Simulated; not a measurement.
**Several settings converged on Rb2MnF4 (I4mm, 7 atoms in the cell)**

```yaml
crystal:
  lattice:
    - [-2.11983, 2.11983, 6.92037]
    - [2.11983, -2.11983, 6.92037]
    - [2.11983, 2.11983, -6.92037]
  atoms:
    - { symbol: Rb, position: [0.35730, 0.35730, 0.00000] }
    - { symbol: Rb, position: [0.64631, 0.64631, 0.00000] }
    - { symbol: Mn, position: [0.00000, 0.00000, 0.00000], spin: 4.0 }
    - { symbol: F, position: [0.15275, 0.15275, 0.00000] }
    - { symbol: F, position: [0.84725, 0.84725, 0.00000] }
    - { symbol: F, position: [0.50000, 0.00000, 0.50000] }
    - { symbol: F, position: [0.00000, 0.50000, 0.50000] }
```
(The spins are starting values, not results.)

Base method: PBEsol+U, default PAW files made with PBE (plane waves).

Base settings: basis.ecutwfc = 30.9 Ry; kpoints.mp_grid.grid = 5 5 5; hamiltonian.xc = pbesol; hamiltonian.pseudopotentials = {kind: paw} (the program's default PAW files); hamiltonian.hubbard.sites = [{species: Mn, l: d, u_eff: 3.9}] eV; magnetization.spin_polarized = true; scf.occupations.method = fermi_dirac; scf.occupations.width = 0.0037 Ry.

The count of work is k-points × plane waves × bands × iterations; it is no time. 

**Shifted k-point meshes**

In this ladder: kpoints.mp_grid.shift = 0.5 0.5 0.5.

Shifted meshes do not hold Γ, so a gap read on them misses any band edge there.

Only quantities that move along the ladder and can be compared are tabulated.

These are the values that this program gave, and no reference: magnets with a U can end in a higher state.

| kpoints.mp_grid.grid | free energy less the last step's (meV/atom) | pressure (GPa) | largest difference of a force vector from the last step's (eV/Å) | gap on the mesh (eV) |
|---|---|---|---|---|
| 2 2 2 | 2.72 | 0.09 | 0.011 | 3.246 |
| 4 4 4 | 0.01 | 0.00 | 0.000 | 2.954 |
| 6 6 6 | -0.01 | 0.00 | 0.000 | 2.898 |
| 8 8 8 | 0.00 | 0.00 | 0.000 | 2.877 |
| 10 10 10 | -0.01 | 0.00 | 0.000 | 2.868 |
| 13 13 13 | 0.00 | 0.00 | 0.000 | 2.897 |
| 14 14 14 | 0.01 | 0.00 | 0.000 | 2.860 |
| 17 17 17 | 0.00 | 0.00 | 0.000 | 2.878 |

Coarsest kpoints.mp_grid.grid that holds the free energy within 0.5 meV/atom of the last step, with all finer ones: 4 4 4; the step before is off by 2.7 meV/atom.

Coarsest kpoints.mp_grid.grid that holds the forces within 0.005 eV/Å of the last step, with all finer ones: 4 4 4; the step before is off by 0.011 eV/Å.

The gap on the mesh jumps up and down from mesh to mesh; it is no smooth measure of convergence.

**The SCF threshold**

The mesh stays at the base's, so the ladder's end is converged at best in this setting alone.

Only quantities that move along the ladder and can be compared are tabulated.

These are the values that this program gave, and no reference: magnets with a U can end in a higher state.

```csv
scf.convergence.dr2_threshold,free energy less the last step's (meV/atom),pressure (GPa),largest difference of a force vector from the last step's (eV/Å),gap on the mesh (eV),count of work / last
0.1 eV,3.60,0.30,0.159,2.718,0.29
0.01 eV,0.30,-0.02,0.070,3.056,0.38
0.001 eV,0.04,0.00,0.019,3.081,0.46
1e-05 eV,0.00,0.00,0.000,3.084,0.62
1e-07 eV,0.00,0.00,0.000,3.084,0.71
1e-10 eV,0.00,0.00,0.000,3.084,0.92
1e-12 eV,0.00,0.00,0.000,3.084,1.0
```

Coarsest scf.convergence.dr2_threshold that holds the pressure within 0.1 GPa of the last step, with all finer ones: 0.01 eV, at 0.38 of the last step's count of work; the step before is off by 0.30 GPa.

Coarsest scf.convergence.dr2_threshold that holds the gap on the mesh within 0.02 eV of the last step, with all finer ones: 0.001 eV; the step before is off by 0.027 eV.

Coarsest scf.convergence.dr2_threshold that holds the forces within 0.005 eV/Å of the last step, with all finer ones: 1e-05 eV; the step before is off by 0.019 eV/Å.

On the base run: the starting cell comes from a database of computed structures (which also holds hypothetical and non-ambient phases and stackings), without a prior relaxation at this level. Its lattice was rescaled by up to half a per cent. One atom was moved a little off its site on purpose. With one magnetic atom in the cell only a parallel order is possible. With U or open f shells several self-consistent states can exist. The program's pressure includes its estimate of the finite-basis (Pulay) stress.

Keys are those of the program.
